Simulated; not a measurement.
What x(Ga) = 0.667, 12 atoms, R3 does to AlN

Start from AlN in the wurtzite structure (space group P6_3mc, No. 186; a = 3.1303 Å, c = 5.0180 Å).

The other end (x = 1) is GaN in the wurtzite structure (space group P6_3mc, No. 186): 11.76 Å³/atom, gap 1.71 eV.

It is then changed as follows: a fraction x = 0.667 of the Al sites is given to Ga, ordered in a cell of 12 atoms (starting symmetry R3) and fully relaxed.

All numbers come from plane-wave PAW DFT at the PBE level (unnamed code 420 eV), no spin-orbit coupling. Γ-centred 7×7×7 mesh, Fermi–Dirac width 0.05 eV, for the changed cell.

- Volume per atom = 11.38 Å³ (base 10.65 Å³)
- Density = 5.07 g/cm³ (base 3.20 g/cm³)
- Band gap = 2.41 eV (base 4.03 eV)
- Gap character (in this cell's own zone, which can be folded) = direct at Γ (base direct at Γ)
- Valence-band top at Γ (three highest levels, from the VBM) = 0.00, 0.00, -0.05 eV (base 0.00, -0.20, -0.20 eV)
- Mixing energy = +6 meV/atom
- Deviation of the volume from the linear (Vegard-type) interpolation = 0.0 %
- Bowing parameter b of this ordering, from Eg = [1−x] Eg[0] + x Eg[1] − b x [1−x] = 0.4 eV
- Mean first-shell distances = Al–N 1.914 Å (shortest bond in the end compound 1.903 Å), Ga–N 1.966 Å (shortest bond in the end compound 1.967 Å)

Each cell is one ordered arrangement of few atoms, which overstates ordering effects compared with a random alloy. Whether these cells are dynamically stable was not tested. k-point labels follow each cell's own Brillouin zone.
